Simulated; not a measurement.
CsPbCl3, response to strain

Base system: CsPbCl$_{3}$ in the cubic perovskite structure (space group Pm-3m, No. 221; a = 5.736 Å). Axes: x, y, z lie along the cube axes.

Strains are applied to the cell and any free atomic positions relax; under biaxial strain the out-of-plane vector relaxes too.

All numbers come from plane-wave PAW DFT at the PBE level (unnamed code 420 eV), no SOC.

Notes on the quantities. pressure: mean of the normal stresses, compression positive.

| variant | ratio −ε⊥/ε∥ | hole mass | shortest interatomic distance | pressure | band gap |
|---|---|---|---|---|---|
| base | – | 0.22 mₑ (at R) | 5.419 bohr | 0.00 GPa | 2.21 eV |
| biaxial strain −2.50 %, plane normal [111], relaxed out of plane | 1.32 | 0.19 mₑ along k, 0.22 mₑ across (at R) | 5.391 bohr | 0.39 GPa | 2.08 eV |
| biaxial strain −2.00 %, plane normal [111], relaxed out of plane | 1.32 | 0.20 mₑ along k, 0.22 mₑ across (at R) | 5.396 bohr | 0.31 GPa | 2.10 eV |
| biaxial strain −1.50 %, plane normal [111], relaxed out of plane | 1.30 | 0.20 mₑ along k, 0.22 mₑ across (at R) | 5.401 bohr | 0.24 GPa | 2.13 eV |
| biaxial strain −1.00 %, plane normal [111], relaxed out of plane | 1.29 | – | 5.407 bohr | 0.16 GPa | 2.16 eV |
| biaxial strain −0.50 %, plane normal [111], relaxed out of plane | – | 0.22 mₑ (at R) | 5.413 bohr | 0.08 GPa | 2.18 eV |

Spin-orbit coupling, missing from the scalar runs, can matter with Pb. Effective masses come from finite differences of ±0.01 Å⁻¹. Along k means along the line from Γ to the band edge. Stability against distortions was not tested. Many cubic perovskites are stable only at high temperature; tilts and polar distortions were not tested. This is not the structure that CsPbCl3 has at room temperature and ambient pressure.
